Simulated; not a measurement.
## Response to strain in Ir

Start from Ir in the fcc (Cu type) structure (space group Fm-3m, No. 225; a = 3.8716 Å; relaxed with 0.1 eV smearing). Axes: x, y, z lie along the cube axes.

Strains are applied to the cell and any free atomic positions relax; under biaxial strain the out-of-plane vector relaxes too.

The values are results of PBE (plane waves to 420 eV, PAW, no spin-orbit coupling), not measurements.

Notes on the quantities. energy relative to the base: free energy F.

```tsv
biaxial strain, plane normal [111], relaxed out of plane (%)	energy relative to the base (meV/atom)
0	0.0
0.42	1.2
0.83	4.7
1.25	10.4
1.67	18.3
2.08	?
2.5	39.6
```

Question: Fit ΔE = Aε² + Bε³ (ε in %) to the rows shown and predict the withheld row.

Answer: Least squares on the printed values gives A = 7.01 and B = -0.27 meV/atom (largest residual 0.0 meV/atom); this predicts 27.9 meV/atom, and the run gives 27.9 meV/atom, in agreement.

No phonon test of stability was made. The final runs are not spin-polarised.

The program is a code for electronic structure.
